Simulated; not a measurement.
Worked example: self-consistent single point of Li₂CuBiO₄ (P1, 8 atoms in the cell) in the unnamed code.

Level of theory: PBEsol with spin-orbit coupling, PAW files made with PBE (plane waves; the unnamed code).

```
Li2CuBiO4
1.0
   -2.17529     2.17529     4.67184
    2.17529    -2.17529     4.67184
    2.17529     2.17529    -4.67184
Li Cu Bi O
2 1 1 4
Direct
  0.25018   0.75190   0.49959
  0.49385   0.49795   0.99214
  0.75121   0.24933   0.49937
  0.00293   0.00087   0.00100
  0.99990   0.50167   0.50281
  0.50137   0.99733   0.50158
  0.24462   0.24057   0.00643
  0.75595   0.76038   0.99708
```

Reference input (self-consistent single point, DFT, PBEsol, plane waves, PAW files made with PBE): kpoints.mp_grid.grid = 4 4 5; hamiltonian.xc = pbesol; hamiltonian.pseudopotentials = {kind: paw} (the program's default PAW files); scf.occupations.method = fermi_dirac; scf.occupations.width = 0.1 eV. This run's input differs from it in these lines:

Unnamed-code input:
```diff
@@ -19,3 +19,6 @@
   xc: pbesol
-  pseudopotentials: { paw: { folder: ./paw }, kind: paw }
+  pseudopotentials: { paw: { folder: ./paw }, kind: paw_fr }
+magnetization:
+  noncollinear: true
+  spin_orbit: true
 scf:
```

Log, with long lists cut:

```
SCF iter   1: F=—  HF=-21525.484951 eV  |F-HF|=—  |Δ(HF+E_count)|=         —  Δρ=1.42e-1  dr2=1.25e1  dr2_m=0.00e0 (ungated)  ethr=3.10e-3  |M|=0.00e0 ∫|m|=0.00e0 μB  |m|>n=0.0e0 m-floor=0.0e0 τ_xc=0.0e0  β_m=0.30  ⟨swp⟩=6.9  Hψ=15900  notcnv=0  defer=263
all-band conjugate gradients solve this SCF's bands
preconditioner: auto → Kerker (q_TF=auto, 2.585 Å⁻¹)
spin=Noncollinear: Kerker preconditioning applied to the charge; magnetization (m_x, m_y, m_z) channels mix plain (no charge-response kernel on spin).
   [... lines left out ...]
SCF iter  15: F=—  HF=-21523.125792 eV  |F-HF|=—  |Δ(HF+E_count)|=   8.50e-8  Δρ=2.56e-5  dr2=5.17e-7  dr2_m=0.00e0 (ungated)  ethr=1.22e-9  |M|=0.00e0 ∫|m|=0.00e0 μB  |m|>n=0.0e0 m-floor=0.0e0 τ_xc=0.0e0  β_m=0.52  ⟨swp⟩=2.0  Hψ=4377  notcnv=0  defer=322
SCF iter  16: F=-21523.125791 eV  HF=-21523.125791 eV  |F-HF|=2.78e-8  |Δ(HF+E_count)|=   6.01e-8  Δρ=8.04e-6  dr2=4.58e-8  dr2_m=0.00e0 (ungated)  ethr=1.56e-10  |M|=0.00e0 ∫|m|=0.00e0 μB  |m|>n=0.0e0 m-floor=0.0e0 τ_xc=0.0e0  ⟨swp⟩=11.9  Hψ=15698  notcnv=0
SCF 1 converged in 16 iterations: F = -21523.125791 eV  dr2 = 4.58e-8
Magnetization: |M| = 0.0000 μB,  M = (+0.0000, +0.0000, +0.0000) μB
Absolute magnetization: 0.0000 μB (∫|m|)
  site 0: m = (+0.0000, +0.0000, +0.0000) μB, |m| = 0.0000 μB  (R = 0.89 Å)
  site 1: m = (+0.0000, +0.0000, +0.0000) μB, |m| = 0.0000 μB  (R = 0.89 Å)
  site 2: m = (+0.0000, +0.0000, +0.0000) μB, |m| = 0.0000 μB  (R = 0.89 Å)
  site 3: m = (+0.0000, +0.0000, +0.0000) μB, |m| = 0.0000 μB  (R = 0.89 Å)
  site 4: m = (+0.0000, +0.0000, +0.0000) μB, |m| = 0.0000 μB  (R = 0.89 Å)
  site 5: m = (+0.0000, +0.0000, +0.0000) μB, |m| = 0.0000 μB  (R = 0.90 Å)
  site 6: m = (+0.0000, +0.0000, +0.0000) μB, |m| = 0.0000 μB  (R = 0.89 Å)
  site 7: m = (+0.0000, +0.0000, +0.0000) μB, |m| = 0.0000 μB  (R = 0.89 Å)
Free energy (F): -21523.125791 eV
   [... lines left out ...]
Fermi energy:    8.726218 eV
   [... lines left out ...]
  atom   8  O     -0.00233715     0.11756053     0.24389054
--- Stress (GPa, compression-positive) ---
       -4.636403       0.033281      -0.018139
        0.033281      -4.432239      -0.105272
       -0.018138      -0.105272      -5.634892
  P = ⅓ Tr σ = -4.9012 GPa (-49.012 kbar)
  The stress holds the Pulay correction. Without it, at fixed plane waves, as pw.x and ABINIT print it: P = -5.3006 GPa
```

The run converged in 16 iterations. No starting moments were set, and the exchange–correlation magnetic field was held at zero, so the zero moments in the log are imposed and do not show that the compound is non-magnetic. Against the reference run the pressure moves little (-4.98 to -4.90 GPa) and the largest force hardly changes (0.278 to 0.271 eV/Å).

The starting cell comes from a database of computed structures (which also holds hypothetical and non-ambient phases and stackings), without a prior relaxation at this level. Its atoms were displaced at random from the sites of space group no. 119. With a pressure of about -5 GPa the cell is away from its equilibrium volume at this level. The unnamed code's pressure includes its estimate of the finite-basis (Pulay) stress. The run gives no clean gap (levels at the Fermi energy touch, overlap or are partly filled at this smearing), which alone does not show that the compound is a metal.

Cost on one core of a shared machine: roughly 60 s.
